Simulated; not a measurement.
The parent structure is ZrSe2 in the CdI2 type structure (space group P-3m1, No. 164; layered, stacked along the Cartesian z axis; relaxed with 0.1 eV smearing).

```
ZrSe2
1.0
    3.65997     0.00000     0.00000
   -1.82999     3.16963     0.00000
    0.00000     0.00000     5.84091
Zr Se
1 2
Direct
  0.00000   0.00000   0.00000
  0.33333   0.66667   0.27538
  0.66667   0.33333   0.72462
```

Cartesian axes are those of the cell as printed.

Computed with Kohn–Sham DFT with the PBEsol-D3(BJ) functional, run with PAW and 420 eV plane waves, no spin-orbit coupling, earlier PAW set. At this level the bands overlap and ZrSe2 comes out as a semimetal, whereas the real compound is a semiconductor; both lattice constants are also shorter than measured.

Base values:

Pressure: 0.0 GPa
Shortest interatomic distance: 2.656 Å

Perturbation: uniaxial strain ε_yy = +1.61 %, all other strain components held at zero, atoms relaxed at fixed cell.

Problem. What does the calculation give for the energy relative to the base after the change?

Solution. The energy (electronic free energy at 0.1 eV Fermi-Dirac smearing) rises by 2.1 meV/atom.

Problem. Predict the new largest internal atomic displacement.

Solution. The largest internal atomic displacement comes out as 0.016 Å.

Problem. Estimate the effect on the pressure.

Solution. The pressure (mean of the normal stresses, compression positive) goes from zero to -0.8 GPa.

Problem. What does the calculation give for the shortest interatomic distance after the change?

Solution. The shortest interatomic distance rises by 0.0028 Å, from 2.656 Å to 2.658 Å.

Stability against distortions was not tested. All final runs are without spin polarisation.
